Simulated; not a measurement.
AlB2-type AlB2: properties by level of theory

Reference values: lattice constant a 3.006 Å (measured, 300 K, not corrected to a static lattice, Al-deficient sample, Al0.89B2; as tabulated in Loa et al. (2002), arXiv:cond-mat/0206051); lattice parameter c 3.255 Å (measured, 300 K, no zero-point or thermal correction, Al-deficient sample, Al0.89B2; as tabulated in Loa et al. (2002), arXiv:cond-mat/0206051).

```
level (code)                   lattice parameter a (Å)  c axis length (Å)  cohesive energy (eV/atom)
-----------------------------  -----------------------  -----------------  -------------------------
RPBE                                    3.024                  …                       4.98
PBE-D3(BJ)                              2.982              3.242                          …
PBE-D4                                  2.981              3.239                       5.69
B3LYP (VWN-RPA form)                    2.999                  …                       4.59
PBE0                                        …              3.269                       5.33
r²SCANh                                     …              3.269                       5.34
```

**Question.** What belongs in the gaps?

**Answer.** 
- RPBE, c axis length (Å): 3.316
- PBE-D3(BJ), cohesive energy (eV/atom): 5.66
- B3LYP (VWN-RPA form), c axis length (Å): 3.307
- PBE0, lattice parameter a (Å): 2.992
- r²SCANh, lattice parameter a (Å): 2.989

Differences from the reference values (errors of the level alone only where the reference is corrected to a static lattice):

| level | lattice constant a (%) | lattice parameter c (%) |
|---|---|---|
| RPBE | +0.60 | +1.87 |
| PBE-D3(BJ) | -0.80 | -0.40 |
| PBE-D4 | -0.83 | -0.49 |
| B3LYP (VWN-RPA form) | -0.23 | +1.60 |
| PBE0 | -0.47 | +0.43 |
| r²SCANh | -0.57 | +0.43 |

Nearest: lattice constant a, not ranked (reference at room or unstated temperature); lattice parameter c, not ranked (reference at room or unstated temperature).

The program's density-functional and Hartree–Fock values are scalar-relativistic unless marked +SOC, with PAW data made under PBE.

Differences are worked out from the printed values.

Free atoms are spin-polarised, in the lowest state found; at levels without +SOC their spin–orbit coupling is left out.

The computed numbers hold no vibrational or temperature effects.
